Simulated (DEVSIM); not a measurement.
Device: Mo/ZrO2/n-Ge capacitor, at 300 K.

Layer 1 from the left is ZrO2, thickness (nm) 2.30. Layer 2 from the left is Ge, thickness (nm) 460, Nd (cm⁻³) 1.7e18.

Metal gate on the left, work function 4.6 eV. Fixed charge at the semiconductor interface 6.65e12 cm⁻² (in units of +e); no interface traps.

The device is made up for the run: typed textbook-type constants, with dimensions and the other settings drawn at random. Values at 300 K.

ZrO2: gap (eV) 5.7, affinity (eV) 2.6, permittivity 25. Ge: gap (eV) 0.664, affinity (eV) 4, permittivity 16, Nc (cm⁻³) 1.04e19, Nv (cm⁻³) 6e18.

DEVSIM, 1D Poisson equation in equilibrium, Boltzmann statistics, complete ionisation; no quantum confinement or tunnelling. Metal contacts follow the ideal Schottky-Mott rule: no Fermi-level pinning, no interface dipoles.

What does the simulation give for the threshold voltage (band bending 2φF), the flat-band voltage, the minimum of the low-frequency capacitance?

threshold voltage (band bending 2φF) -0.21 V; flat-band voltage 0.44 V; minimum of the low-frequency capacitance 0.620 μF/cm².
